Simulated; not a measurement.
All values below come from PBE (plane waves to 420 eV, PAW).

Electrostatic potential energy of an electron, averaged over planes parallel to the surface, in eV from the Fermi level, for the (101) surface of TaAs in its 1x1 cell (cut with top plane As, bottom plane As), outermost plane spacing 1.10 Å in the ideal cut:

| z (Å) | V (eV) |
|---|---|
| 3.56 | 4.55 |
| 3.86 | 4.54 |
| 4.16 | 4.54 |
| 4.45 | 4.54 |
| 4.75 | 4.54 |
| 5.05 | 4.53 |
| 5.34 | 4.52 |
| 5.64 | 4.49 |
| 5.94 | 4.42 |
| 6.23 | 4.27 |
| 6.53 | 3.93 |
| 6.83 | 3.18 |
| 7.12 | 1.47 |
| 7.42 | -0.22 |
| 7.72 | -1.34 |
| 8.02 | -3.70 |
| 8.31 | -7.56 |
| 8.61 | -10.91 |
| 8.91 | -11.84 |
| 9.20 | -11.37 |
| 9.50 | -9.47 |
| 9.80 | -7.04 |
| 10.09 | -4.38 |
| 10.39 | -2.74 |
| 10.69 | -3.77 |
| 10.98 | -5.44 |
| 11.28 | -6.76 |
| 11.58 | -8.99 |
| 11.88 | -11.49 |
| 12.17 | -11.46 |
| 12.47 | -10.31 |
| 12.77 | -8.77 |
| 13.06 | -6.90 |
| 13.36 | -4.66 |
| 13.66 | -2.75 |
| 13.95 | -3.41 |
| 14.25 | -5.20 |
| 14.55 | -6.53 |
| 14.84 | -8.36 |
| 15.14 | -10.94 |
| 15.44 | -11.36 |
| 15.73 | -10.24 |
| 16.03 | -9.17 |
| 16.33 | -7.73 |
| 16.62 | -5.42 |
| 16.92 | -2.89 |
| 17.22 | -2.67 |
| 17.52 | -4.38 |
| 17.81 | -5.51 |
| 18.11 | -7.13 |
| 18.41 | -10.93 |
| 18.70 | -13.44 |
| 19.00 | -12.62 |
| 19.30 | -10.01 |
| 19.59 | -6.49 |
| 19.89 | -3.99 |
| 20.19 | -1.87 |
| 20.48 | 0.05 |
| 20.78 | 0.82 |
| 21.08 | 0.97 |
| 21.38 | 2.04 |
| 21.67 | 3.62 |
| 21.97 | 4.33 |
| 22.27 | 4.64 |
| 22.56 | 4.78 |
| 22.86 | 4.84 |
| 23.16 | 4.87 |
| 23.45 | 4.88 |
| 23.75 | 4.88 |
| 24.05 | 4.88 |
| 24.34 | 4.89 |
| 24.64 | 4.89 |
| 24.94 | 4.89 |

Model: 16-atom slab, As8Ta8, 12.5 Å thick at the start, 11x6x1 mesh, Fermi-Dirac 0.1 eV, dipole correction, all atoms relaxed; held to the part of the start's symmetry that mesh and held atoms allow; no spin, no spin-orbit, no U.

The surface cell has an area of 21.19 Å². What dipole along the normal does the step between the two vacuum levels imply?

the top vacuum level lies 0.34 eV above the bottom one; p = −ε₀ A ΔV (ε₀ = 0.005526 e/(V·Å)) gives -0.04 e·Å a cell.
